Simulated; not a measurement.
A structure of (GaN)6/(InN)6 zinc blende (001) superlattice on InN -2.0% (GaN and InN held in this type, which need not be the stable form) off equilibrium:

```xyz
24
Lattice="3.4988 0.0000 0.0000 0.0000 3.4988 0.0000 0.0000 0.0000 28.1664" Properties=species:S:1:pos:R:3 pbc="T T T"
Ga     0.0000     0.0000     0.0000
N      1.7494     0.0000     1.0674
Ga     1.7494     1.7494     2.1348
N      0.0000     1.7494     3.2021
Ga     0.0000     0.0000     4.2695
N      1.7494     0.0000     5.3369
Ga     1.7494     1.7494     6.4043
N      0.0000     1.7494     7.4717
Ga     0.0000     0.0000     8.5390
N      1.7494     0.0000     9.6064
Ga     1.7494     1.7494    10.6738
N      0.0000     1.7494    11.7412
In     0.0000     0.0000    13.0210
N      1.7494     0.0000    14.3008
In     1.7494     1.7494    15.5806
N      0.0000     1.7494    16.8605
In     0.0000     0.0000    18.1403
N      1.7494     0.0000    19.4201
In     1.7494     1.7494    20.6999
N      0.0000     1.7494    21.9797
In     0.0000     0.0000    23.2596
N      1.7494     0.0000    24.5394
In     1.7494     1.7494    25.8192
N      0.0000     1.7494    27.0990
```

All values below come from PBE (plane waves to 420 eV, PAW). Scalar-relativistic, without spin–orbit coupling. Its k-point mesh 9×9×1, Fermi–Dirac width 0.01 eV.

Problem. What forces act on the atoms (eV/Å, in the order given), and what is the pressure?

Solution. 
| atom | Fx | Fy | Fz |
|---|---|---|---|
| Ga1 | 0.000 | 0.000 | 0.019 |
| N2 | 0.000 | 0.000 | 0.020 |
| Ga3 | 0.000 | 0.000 | -0.015 |
| N4 | 0.000 | 0.000 | 0.005 |
| Ga5 | 0.000 | 0.000 | -0.001 |
| N6 | 0.000 | 0.000 | 0.000 |
| Ga7 | 0.000 | 0.000 | 0.001 |
| N8 | 0.000 | 0.000 | -0.005 |
| Ga9 | 0.000 | 0.000 | 0.015 |
| N10 | 0.000 | 0.000 | -0.020 |
| Ga11 | 0.000 | 0.000 | -0.019 |
| N12 | 0.000 | 0.000 | -0.536 |
| In13 | 0.000 | 0.000 | -0.019 |
| N14 | 0.000 | 0.000 | -0.003 |
| In15 | 0.000 | 0.000 | -0.006 |
| N16 | 0.000 | 0.000 | 0.002 |
| In17 | 0.000 | 0.000 | -0.001 |
| N18 | 0.000 | 0.000 | 0.000 |
| In19 | 0.000 | 0.000 | 0.001 |
| N20 | 0.000 | 0.000 | -0.002 |
| In21 | 0.000 | 0.000 | 0.006 |
| N22 | 0.000 | 0.000 | 0.003 |
| In23 | 0.000 | 0.000 | 0.019 |
| N24 | 0.000 | 0.000 | 0.536 |

Pressure: -5.04 GPa.
